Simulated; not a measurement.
System: VOBr₂ (run in P-1, No. 2, though the relaxed cell is Immm within a small tolerance; start mp-27713). Method: PBEsol (plane waves, PAW).

Run with plane-wave cutoff 500 eV, 12×12×6 k mesh (along the axes of the cell as run), Fermi–Dirac smearing 0.05 eV, spin-polarised start, scalar-relativistic PAW data made under PBE.

Cell (relaxed at this level):

```cif
data_Br4O2V2
_chemical_formula_sum 'V2 Br4 O2'
_space_group_name_H-M_alt 'Immm'
_space_group_IT_number 71
_space_group_name_Hall '-I 2 2'
_cell_length_a 3.58034
_cell_length_b 3.60195
_cell_length_c 13.03977
_cell_angle_alpha 90.000
_cell_angle_beta 90.000
_cell_angle_gamma 90.000
loop_
_atom_site_label
_atom_site_type_symbol
_atom_site_symmetry_multiplicity
_atom_site_Wyckoff_symbol
_atom_site_fract_x
_atom_site_fract_y
_atom_site_fract_z
_atom_site_occupancy
V1 V 2 a 0.00000 0.00000 0.00000 1
Br1 Br 4 j 0.00000 0.50000 0.13522 1
O1 O 2 b 0.50000 0.00000 0.00000 1
```
(The calculation used a cell of 4 atoms; values per cell refer to that cell.)

Question: Give the computed magnetic moment (largest site, within a sphere).

Answer: 
* **magnetic moment (largest site, within a sphere)**: 0.77 μB

Note: the magnetic order (ferromagnetic, with one V in the cell as run) was assumed, not searched for or taken from measurement; the relaxation could not lower the start's symmetry, so the cell can be a saddle point above a distorted one; the cell has widely spaced layers and the level no dispersion term, so their spacing and the moduli can rest on weak binding.

Moments are spin moments.

Computed values are for the static lattice.

The result took around 17 core-minutes (rough).

A start named mp-… is a Materials Project structure, which can be a computed phase never made.
